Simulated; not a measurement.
Pair distribution function (Al-N) of AlN (zinc blende; a metastable form), cell Al32N32, started from the crystal, held near 4 GPa [in the run: it stayed crystalline; mean temperature 283 K (target 300 K); density 3.30 g/cm³; Γ point only, which a denser mesh shifts by 0.1 GPa in pressure and 0.01 eV/Å in forces], from MD at 283 K. Method: r2SCAN (plane waves, PAW). Volume per atom 10.30 Å³, mean pressure 3.7 GPa.

```
r (Å) | g(r)
     1.14 |  0.00
     1.18 |  0.00
     1.22 |  0.00
     1.26 |  0.00
     1.30 |  0.00
     1.34 |  0.00
     1.38 |  0.00
     1.42 |  0.00
     1.46 |  0.00
     1.50 |  0.00
     1.54 |  0.00
     1.58 |  0.00
     1.62 |  0.00
     1.66 |  0.00
     1.70 |  0.00
     1.74 |  0.05
     1.78 | # 0.77
     1.82 | ########### 5.86
     1.86 | ############################## 15.2
     1.90 | ############################## 15.4
     1.94 | ############## 7.13
     1.98 | ### 1.49
     2.02 |  0.20
     2.06 |  0.04
     2.10 |  0.00
     2.14 |  0.00
     2.18 |  0.00
     2.22 |  0.00
     2.26 |  0.00
     2.30 |  0.00
     2.34 |  0.00
     2.38 |  0.00
     2.42 |  0.00
     2.46 |  0.00
     2.50 |  0.00
     2.54 |  0.00
     2.58 |  0.00
     2.62 |  0.00
     2.66 |  0.00
     2.70 |  0.00
     2.74 |  0.00
     2.78 |  0.00
     2.82 |  0.00
     2.86 |  0.00
     2.90 |  0.00
     2.94 |  0.00
     2.98 |  0.00
     3.02 |  0.00
     3.06 |  0.00
     3.10 |  0.00
     3.14 |  0.00
     3.18 |  0.00
     3.22 |  0.00
     3.26 |  0.00
     3.30 |  0.00
     3.34 |  0.00
     3.38 |  0.01
     3.42 |  0.10
     3.46 | # 0.57
     3.50 | #### 2.09
     3.54 | ########### 5.42
     3.58 | ################# 8.85
     3.62 | ################### 9.73
     3.66 | ############# 6.83
     3.70 | ###### 3.10
     3.74 | ## 0.91
     3.78 |  0.17
     3.82 |  0.02
     3.86 |  0.00
     3.90 |  0.00
     3.94 |  0.00
     3.98 |  0.00
     4.02 |  0.00
     4.06 |  0.00
     4.10 |  0.00
     4.14 |  0.00
     4.18 |  0.00
     4.22 |  0.00
     4.26 |  0.00
     4.30 |  0.00
```

State where the first shell ends and the number of neighbours in it.

g is nil from 2.1 to 3.3 Å, so any cut there serves; 4.0 N round each Al and 4.0 Al round each N in the shell, from n = 4πρ∫r²g(r)dr, with ρ the number density of the neighbouring species alone (half that of all atoms).
